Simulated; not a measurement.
Start of a relaxation of BP-ML on ZnO-ML (BP-ML is planar boron phosphide; with Zn of the lower layer under B of the upper, and O under P; ZnO-ML and BP-ML a predicted or substrate-bound sheet, here free; layers strained to one cell):

```
CELL_PARAMETERS angstrom
      3.27111     0.00000     0.00000
     -1.63556     2.83287     0.00000
      0.00000     0.00000    21.35000
ATOMIC_POSITIONS crystal
  Zn 0.33333 0.66667 0.42155
  O  0.66667 0.33333 0.42155
  B  0.33333 0.66667 0.57845
  P  0.66667 0.33333 0.57845
```

All values below come from PBE (plane waves to 420 eV, PAW). Scalar-relativistic, without spin–orbit coupling. Its k-point mesh 12×12×1, Fermi–Dirac width 0.01 eV. A dipole correction is on.

Without a dispersion term the force test is met over a range of spacings. Held fixed: the whole cell; free forces relaxed under 0.012 eV/Å.

**Question.** What does it relax into, and how much energy is released?

**Answer.** The energy falls by 0.055 eV, and the end has space group P3m1, which the start had and the run cannot lower; the largest move of an atom within the cell is 0.543 Å (O2).

```
CELL_PARAMETERS angstrom
      3.27111     0.00000     0.00000
     -1.63556     2.83287     0.00000
      0.00000     0.00000    21.35000
ATOMIC_POSITIONS crystal
  Zn 0.33333 0.66667 0.39619
  O  0.66667 0.33333 0.39611
  B  0.33333 0.66667 0.60387
  P  0.66667 0.33333 0.60383
```
